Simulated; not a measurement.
Take InN in the zinc blende structure (space group F-43m, No. 216; a = 4.9866 Å) as the base.

Perturbation: a fraction x = 0.5 of the In sites is given to Ga, ordered in a cell of 4 atoms (starting symmetry R3m) and fully relaxed.

The other end (x = 1) is GaN in the zinc blende structure (space group F-43m, No. 216): 11.38 Å³/atom, gap 1.70 eV; this end may not be an ambient phase.

Levels (PAW): PBEsol (420 eV, without spin-orbit coupling); PBEsol+SOC (420 eV, noncollinear with spin-orbit coupling).

The geometry is relaxed with PBEsol.

* **PBEsol valence-band top at Γ**: 0.00, 0.00, -0.29 eV
* **PBEsol pressure**: 0.0 kbar
* **PBEsol gap character**: direct at Γ
* **PBEsol width of the top valence band**: 1.93 eV

With PBEsol+SOC at the same geometry, the valence-band top at Γ (three highest Kramers pairs, from the VBM) changes from 0.00, 0.00, -0.29 eV to 0.00, -0.01, -0.29 eV; the pressure goes from zero to -0.7 kbar; the gap character (in this cell's own zone, which can be folded) is still direct at Γ; the width of the top valence band drops by 0.05 eV (1.93 eV → 1.88 eV).

Single points use the geometry relaxed with PBEsol. Differences between runs with and without spin-orbit coupling are approximate. These are small ordered cells, not random alloys; other orderings at the same x differ. Whether these cells are dynamically stable was not tested. The runs without spin-orbit coupling are not spin-polarised. This is not the structure that InN has at room temperature and ambient pressure. This is not the structure that GaN has at room temperature and ambient pressure. A zero or small gap of InGaN2 and InN can be the functional's error rather than a property of the material. k-point labels follow each cell's own Brillouin zone.
